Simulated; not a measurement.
The reference is Ir in the fcc (Cu type) structure (space group Fm-3m, No. 225; a = 3.871 Å; relaxed with 0.1 eV smearing). Axes: x, y, z lie along the cube axes.

Method: plane-wave PAW DFT at the PBE level (unnamed code 420 eV), spin-orbit coupling left out, earlier PAW set.

Before the change:

* **Shortest interatomic distance**: 2.737 Å
* **Pressure**: 0.0 GPa

Now apply this change: tensor shear ε_xz = −0.55 % (engineering shear γ = -0.0110); the atoms relax in the strained cell.

What does the calculation give for the shortest interatomic distance after the change?

The shortest interatomic distance drops by 0.015 Å to 2.722 Å.

What happens to the pressure?

The pressure (mean of the normal stresses, compression positive) hardly moves (0.0 GPa against 0.1 GPa).

What happens to the energy relative to the base?

The energy increases by 1.4 meV/atom.

No phonon test of stability was made. The final runs are not spin-polarised.
